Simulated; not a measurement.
The parent structure is Mg2Sn (space group Fm-3m, No. 225; relaxed with 0.1 eV smearing).

```
CELL_PARAMETERS angstrom
      0.00000     3.40879     3.40879
      3.40879     0.00000     3.40879
      3.40879     3.40879     0.00000
ATOMIC_POSITIONS crystal
  Sn 0.00000 0.00000 0.00000
  Mg 0.25000 0.25000 0.25000
  Mg 0.75000 0.75000 0.75000
```

Level of theory: DFT with PBE, PAW potentials and a 420 eV plane-wave cutoff, no SOC.

For the base:

| Item | Result |
|---|---|
| Pressure | 0.0 GPa |
| Band gap | zero |

Modification: the cell is scaled by 0.9837 in all directions, atoms relaxed at fixed cell.

Problem. What happens to the energy relative to the base?

Solution. The energy increases by 8.4 meV/atom.

Problem. How does this affect the pressure?

Solution. The pressure goes from zero to 2.2 GPa.

Problem. What happens to the band gap?

Solution. The band gap remains zero.

The scaled cell carries an imposed strain; the base is relaxed. Stability against distortions was not tested.
